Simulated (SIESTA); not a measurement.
SIESTA is run on GeS2 (I-42d, 6 atoms in the cell), and the run fails. The aim is a self-consistent single point with DFT, GGA PBEsol, numerical atomic orbitals DZP, PseudoDojo PBEsol standard norm-conserving potentials (rewritten from UPF to PSML).

This input was run:

```
# files in the folder: S.psml Ge.psml (PseudoDojo PBEsol standard)
SystemName  GeS2
SystemLabel ges2

NumberOfAtoms                6
NumberOfSpecies              2
%block ChemicalSpeciesLabel
  1 16 S
  2 32 Ge
%endblock ChemicalSpeciesLabel
LatticeConstant              5.992813 Ang
%block LatticeVectors
    -0.457214333    0.457214333    0.762830410
     0.457214333   -0.457214333    0.762830410
     0.457214333    0.457214333   -0.762830410
%endblock LatticeVectors
AtomicCoordinatesFormat      ScaledCartesian
%block AtomicCoordinatesAndAtomicSpecies
     0.218274123    0.228607167    0.190707603  1
    -0.228607167    0.238940211    0.572122808  1
     0.238940211    0.228607167    0.953538013  1
     0.685821500    0.218274123   -0.190707603  1
     0.000000000    0.000000000    0.000000000  2
     0.000000000    0.457214333    0.381415205  2
%endblock AtomicCoordinatesAndAtomicSpecies

XC.functional                GGA
XC.authors                   PBEsol
PAO.BasisSize                DZP
PAO.EnergyShift              0.01 Ry
MeshCutoff                   350 Ry
%block kgrid.MonkhorstPack
    7   0   0  0.0
    0   7   0  0.0
    0   0   7  0.0
%endblock kgrid.MonkhorstPack
OccupationFunction           FD
ElectronicTemperature        1160.45 K

MaxSCFIterations             3
SCF.MustConverge             false
SCF.Mixer.Method             Pulay
SCF.Mixer.Weight             0.2
SCF.Mixer.History            6
SCF.DM.Tolerance             1.0E-05
Diag.ParallelOverK           true
WriteForces                  true
Charge.Mulliken              end
```

Log, with long lists cut:

```
        iscf     Eharris(eV)        E_KS(eV)     FreeEng(eV)     dDmax    Ef(eV) dHmax(eV)
   scf:    1    -6045.513302    -6049.561609    -6049.561609  1.528665 -3.812920  6.096346
   scf:    2    -6051.554954    -6050.672439    -6050.672439  0.055097 -3.837017  3.553204
   scf:    3    -6051.180486    -6051.055039    -6051.055041  0.069573 -3.898254  0.552832
SCF_NOT_CONV: SCF did not converge  in maximum number of steps.
SCF_NOT_CONV: SCF did not converge  in maximum number of steps.
Geom step, scf iteration, dDmax, dHmax:    0     3      0.069573     0.040632
Geom step, scf iteration, dDmax, dHmax:    0     3      0.069573     0.040632

Using DM_out to compute the final energy and forces

   [... lines left out ...]
siesta: FreeEng =     -6051.055041
siesta: Cell volume =        137.283973 Ang**3
siesta:          35.26699884         36.28046874  kBar
   [... lines left out ...]
               3dxy    3dyz    3dz2    3dxz    3dx2-y2 4dxy    4dyz    4dz2
               4dxz    4dx2-y2
   5 14.137   0.972   0.277   0.524   0.436   0.525   0.243   0.285   0.243
              1.998   2.000   2.002   2.000   2.003   0.142   0.109   0.139

              0.109   0.132
   6 14.137   0.972   0.277   0.525   0.436   0.524   0.243   0.285   0.243
              1.998   2.000   2.002   2.000   2.003   0.142   0.109   0.139

              0.109   0.132

mulliken: Qtot =       52.000

Mulliken Atomic Populations:
Atom #   charge [q] valence [e]  Species
     1     0.068746    5.931254  S
     2     0.068700    5.931300  S
     3     0.068700    5.931300  S
     4     0.068746    5.931254  S
     5    -0.137446   14.137446  Ge
     6    -0.137446   14.137446  Ge
 Total    -0.000000
```

Q: Find the mistake and give the fix.

A: The fault is an iteration limit that is too low, with the stop on failure switched off. The program then goes on with a density that is not self-consistent. To fix it, raise the limit and let the run stop on failure. The run ended unconverged after 3 iterations.

An input that runs soundly differs in these lines (not the only fix; some lines may just follow from the change or write a value another way):
```diff
-MaxSCFIterations             3
-SCF.MustConverge             false
+MaxSCFIterations             150
```

With that input, the run converged in 10 iterations: free energy E − TS -6051.0795 eV; top of the valence band (on the code's own zero) -5.23 eV; gap on the k-point mesh 2.35 eV; pressure 3.79 GPa; largest force (vector length) 1.053 eV/Å (DFT, GGA PBEsol, numerical atomic orbitals DZP, PseudoDojo PBEsol standard norm-conserving potentials (rewritten from UPF to PSML)).

On the sound input: the starting cell comes from a database of published, mostly measured structures (it also holds non-ambient and calculated ones), without a prior relaxation at this level. Values carry the incompleteness of an atom-centred basis. With a pressure of about 4 GPa the cell is away from its equilibrium volume at this level. Forces in this geometry exceed 1 eV/Å.
